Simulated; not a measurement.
Structures of equal composition on the (100) surface of rock-salt TiC: Sc on all Ti sites of the second plane; Sc on all Ti sites of the top plane. The slabs share one bottom face, and each structure is named by its start. These are constructed structures in small cells; real faces may alloy, dewet or reconstruct in larger ones, and not all known structures of the face are among them. Slabs of about 13 Å with all that they carry, Fermi-Dirac smearing of 0.1 eV. Bottom of the slabs: a bare face, its two planes held. Relaxed from the named starts with such symmetry as they have, on meshes of like density; energies extrapolated to zero smearing; no spin-orbit coupling, no U. Spin-polarised runs, if any, are marked in brackets, and their order is one that fits the cell; the others ran without spin.

Host crystal: rock-salt TiC, a metal or without a clear band gap (PBE).

All values below come from PBE (plane waves to 420 eV, PAW).

### Question
Order them by energy per 1x1 cell (lowest first) at the level PBE.

### Answer
Sc on all Ti sites of the top plane (0.000 eV), Sc on all Ti sites of the second plane (0.396 eV)
